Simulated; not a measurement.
**Effect of biaxial strain −0.50 %, plane normal [001], relaxed out of plane on Ir**

The parent structure is Ir in the fcc (Cu type) structure (space group Fm-3m, No. 225; a = 3.8716 Å; relaxed with 0.1 eV smearing). Axes: x, y, z lie along the cube axes.

It is then changed as follows: compressive biaxial strain of 0.50 % in the plane normal to [001], as in epitaxy on a mismatched substrate; the out-of-plane cell vector and the atoms relax.

Level of theory: PBE/PAW, spin-orbit coupling left out. k-mesh 29×29×29 (Γ-centred); smearing 0.1 eV (Fermi–Dirac).

```json
[
 {"quantity": "volume per atom", "base": "14.51 Å³", "changed": "14.42 Å³", "shift": "-0.09 Å³"},
 {"quantity": "space group", "base": "Fm-3m (No. 225)", "changed": "I4/mmm (No. 139)", "shift": "–"},
 {"quantity": "shortest interatomic distance", "base": "2.738 Å", "changed": "2.724 Å", "shift": "-0.014 Å"},
 {"quantity": "energy relative to the base (free energy F)", "base": "0 meV/atom", "changed": "+1.5 meV/atom", "shift": "+1.5 meV/atom"},
 {"quantity": "pressure (mean of the normal stresses, compression positive)", "base": "0.0 GPa", "changed": "2.2 GPa", "shift": "+2.2 GPa"},
 {"quantity": "band gap", "base": "zero", "changed": "zero", "shift": "–"},
 {"quantity": "out-of-plane strain", "base": "–", "changed": "+0.40 %", "shift": "–"}
]
```

Final structure (turned so that z lies along the plane normal):

```
Ir
1.0
    2.72393     0.00000     0.00000
    0.00000     2.72393     0.00000
    1.36196    -1.36196     1.94346
Ir
1
Cartesian
  0.00000   0.00000   0.00000
```

No phonon test of stability was made. All final runs are without spin polarisation.
